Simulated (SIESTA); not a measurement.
SIESTA run on a sheet of TiSe2 (3 atoms in the cell): self-consistent single point.

Method: GGA revPBE, numerical atomic orbitals TZP, PseudoDojo PBE standard norm-conserving potentials (rewritten from UPF to PSML) in SIESTA.

```
CELL_PARAMETERS angstrom
      3.61602     0.00000     0.00000
     -1.80801     3.13156     0.00000
      0.00000     0.00000    16.94002
ATOMIC_POSITIONS crystal
  Ti 0.00000 0.00000 0.50000
  Se 0.33333 0.66667 0.58678
  Se 0.66667 0.33333 0.41322
```

Reference input (self-consistent single point, DFT, GGA PBE, numerical atomic orbitals TZP, PseudoDojo PBE standard norm-conserving potentials (rewritten from UPF to PSML)): XC.functional = GGA; XC.authors = PBE; potentials = PseudoDojo PBE standard; PAO.BasisSize = TZP; PAO.EnergyShift = 0.005 Ry; MeshCutoff = 300 Ry; kgrid.MonkhorstPack = 7 7 1; OccupationFunction = FD; ElectronicTemperature = 0.05 eV; MaxSCFIterations = 150; SCF.Mixer.Method = Pulay; SCF.Mixer.Weight = 0.2. This run's input differs from it in these lines:

```diff
@@ -24,3 +24,3 @@
 XC.functional                GGA
-XC.authors                   PBE
+XC.authors                   revPBE
 PAO.BasisSize                TZP
```

Output, abridged:

```
        iscf     Eharris(eV)        E_KS(eV)     FreeEng(eV)     dDmax    Ef(eV) dHmax(eV)
   scf:    1    -8197.762993    -8212.045509    -8212.045512  1.805702 -4.430803 15.666399
   scf:    2    -8212.639411    -8216.391870    -8216.402212  0.250336 -5.625478  5.283035
   scf:    3    -8216.959724    -8217.076541    -8217.086683  0.097194 -5.114111  1.074778
   scf:    4    -8216.562118    -8216.964737    -8216.974314  0.049852 -5.247784  2.694818
   scf:    5    -8212.294314    -8215.749613    -8215.750721  0.114036 -4.711973  7.925939
   [... 3 lines left out ...]
   scf:    9    -8217.122354    -8217.134268    -8217.144261  0.006972 -5.022123  0.405331
   scf:   10    -8217.138378    -8217.138346    -8217.148184  0.004612 -5.046421  0.038219
   scf:   11    -8217.138385    -8217.138374    -8217.148210  0.000584 -5.042275  0.003739
   scf:   12    -8217.138369    -8217.138372    -8217.148211  0.000062 -5.042404  0.000178
SCF Convergence by DM+H criterion
max |DM_out - DM_in|         :     0.0000616722
max |H_out - H_in|      (eV) :     0.0001783343
SCF cycle converged after 12 iterations

Using DM_out to compute the final energy and forces

siesta: E_KS(eV) =            -8217.1384

siesta: E_KS - E_eggbox =     -8217.1384

siesta: Atomic forces (eV/Ang):
     1   -0.000000    0.000000   -0.000000
     2   -0.000292    0.000168    0.810698
     3    0.000292   -0.000168   -0.810698
   Tot   -0.000000    0.000000   -0.000000
   Max    0.810698
   Res    0.382167    sqrt( Sum f_i^2 / 3N )
   Max    0.810698    constrained

Stress tensor Voigt[x,y,z,yz,xz,xy] (kbar):       -6.74       -6.35      -20.48       -0.00        0.01        0.34
(Free)E + p*V (eV/cell)    -8215.8086
Target enthalpy (eV/cell)    -8217.1482

   [... lines left out ...]
siesta: FreeEng =     -8217.148211
siesta: Cell volume =        191.825179 Ang**3
siesta:          11.18876714          4.55103931  kBar
   [... lines left out ...]

              2.000   0.028   0.020   0.015   0.020   0.028

mulliken: Qtot =       44.000

Mulliken Atomic Populations:
Atom #   charge [q] valence [e]  Species
     1    -0.071101   12.071101  Ti
     2     0.035551   15.964449  Se
     3     0.035551   15.964449  Se
 Total     0.000000

siesta: Electric dipole (a.u.)  =   -0.000000   -0.000000   -0.000000
siesta: Electric dipole (Debye) =   -0.000000   -0.000000   -0.000000
```

The run converged in 12 iterations. Against the reference run the largest force goes from 0.631 to 0.811 eV/Å. The full log also holds: “xc_check: WARNING: Pseudopotential generated with GGA PBE functional”.

The starting cell was generated: these elements placed on a structure prototype, without a prior relaxation; it need not be a known phase or ordering of this composition. Spin polarisation is off, so a magnetic state, if there is one, cannot be reached. Values carry the incompleteness of an atom-centred basis.
